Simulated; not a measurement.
One starting structure in several materials: (10-10) film, 2 layers, bare. Model cells with vacuum, each cut from its own PBE crystal and relaxed in the symmetry of the start; in-plane lattice held, smallest surface cell. Spin was allowed only where a name says so.

Candidates: AlN (wurtzite); BN (wurtzite, the less common polytype); GaN (wurtzite); SiC (wurtzite, 2H). No spin-orbit coupling. On relaxing, the BN film came apart into two flat, separate sheets, as in layered BN; it is no longer a wurtzite film.

Question: Rank these by gap (lowest first), as PBE gives it.

Answer: SiC (wurtzite, 2H) (1.3 eV), GaN (wurtzite) (1.8 eV), AlN (wurtzite) (2.6 eV), BN (wurtzite, the less common polytype) (4.5 eV)
